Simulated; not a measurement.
Symmetric slabs, relaxed from ideal cuts in 1x1 cells, of oxides: surface energy (J/m²) by functional, in the program (plane waves, PAW). All structures are PBE's; the other columns are single points with references at the same level. No spin-orbit coupling, Hubbard U or dispersion. HSE06 ran on coarser k-meshes, so part of its shift is the mesh's. A star marks a polymorph or high-symmetry phase that is not the 0 K ground state. The rows are a random draw from the class, without slabs that broke up, higher cuts of a face and adsorbates that left their site.

| system | PBE (J/m²) | HSE06 (J/m²) |
|---|---|---|
| monoclinic ZrO2 (10-1) (cut with O on top), ideal cut with outer spacing 0.60 Å | 1.22 | 1.38 |
| cubic HfO2* (111) (cut with O on top), ideal cut with outer spacing 0.74 Å | 0.87 | 1.07 |
| alpha quartz (10-10) (cut with O on top), ideal cut with outer spacing 0.69 Å | 2.36 | 2.61 |
| theta Al2O3* (100) (cut with Al + 2 O on top), ideal cut with outer spacing 0.16 Å | 0.61 | 0.74 |
| theta Al2O3* (110) (cut with Al + 2 O on top), ideal cut with outer spacing 0.20 Å | 2.15 | 2.34 |
| corundum (10-11) (cut with O on top), ideal cut with outer spacing 0.36 Å | 2.00 | 2.22 |
| ceria (110) (cut with Ce + 2 O on top), ideal cut with outer spacing 1.93 Å | 1.00 | ? |
| corundum (0001) (cut with Al on top), ideal cut with outer spacing 0.85 Å | 1.53 | 1.60 |

Fit a straight line y = a·x + b by least squares to the 7 complete rows (x: PBE (J/m²); y: HSE06 (J/m²)).

the means are x̄ = 1.5343 and ȳ = 1.7086; Σ(x − x̄)² = 2.6722 and Σ(x − x̄)(y − ȳ) = 2.7944, so a = 1.046 and b = ȳ − a·x̄ = 0.104. The largest residual is 0.104.

What does the line predict for the withheld row, ceria (110) (cut with Ce + 2 O on top), ideal cut with outer spacing 1.93 Å, and what did the calculation give?

the line gives 1.15; the calculation gave 1.18, a miss of 0.03, of the size of the fitted rows' scatter and rounding.

The program is a first-principles code.
